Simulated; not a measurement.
## Formation energy of CaCl2 (rutile, P4₂/mnm) from the elements: levels of theory

Consider the formation energy of CaCl2 (rutile, P4₂/mnm) from the elements. Reaction: Ca (fcc) + Cl2 (gas) → CaCl2 (rutile). The sign is products less reactants. The value is per atom of the solid.

CaCl2 (rutile, P4₂/mnm), 6 atoms in the cell. Conventional cell: a = 6.4533 Å, b = 6.4533 Å, c = 4.1999 Å, α = 90.00°, β = 90.00°, γ = 90.00°.

Setting: static, neutral cells (PAW) whose structures rest at the PBE level. The program runs with its default PAW set. Other levels take these structures, unless marked own geometry. The lattices are those relaxed with PBE, so at other levels the solids can be strained, which adds to the spread. No value includes a dispersion term: LDA and PBEsol were run without one, and the D4 term computed with r2SCAN is taken off.

```csv
Level,value (eV/atom)
LDA,-2.60
PBEsol,?
r2SCAN (own geometry),-2.74
```

**Question.** What belongs in the gaps?

**Answer.** 
- PBEsol, value (eV/atom): -2.46

The levels shown span 0.28 eV/atom, from r2SCAN (own geometry) (-2.74) to PBEsol (-2.46).
